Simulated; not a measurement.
Interstitial Li across 5 hosts. Method: PBE, PAW (plane waves to 420 eV). Charged cells are image-corrected; levels hold to tenths of an eV, spin–orbit coupling is left out, only levels at least 0.1 eV inside the gap count (those within 0.2 eV of an edge may still be shallow), and each defect is the lowest state found from one start.

```
host                           site at the start    sites, k-points  gap (eV)  localised charge states  levels above the VBM (eV)
--------------------------  --------------------  -----------------  --------  -----------------------  -------------------------
zinc-blende AlP             void with 4P nearest  64, 2×2×2 shifted      1.63                       +1        none; +1 throughout
metastable zinc-blende AlN  void with 4N nearest  64, 2×2×2 shifted      3.31                       +1        none; +1 throughout
wurtzite AlN                void with 3N nearest  96, 2×2×2 shifted      4.03                       +1        none; +1 throughout
wurtzite GaN                void with 3N nearest  96, 2×2×2 shifted      1.71                       +1        none; +1 throughout
metastable zinc-blende GaN  void with 4N nearest  64, 2×2×2 shifted      1.54                       +1        none; +1 throughout
```

No host shows a level in the gap.
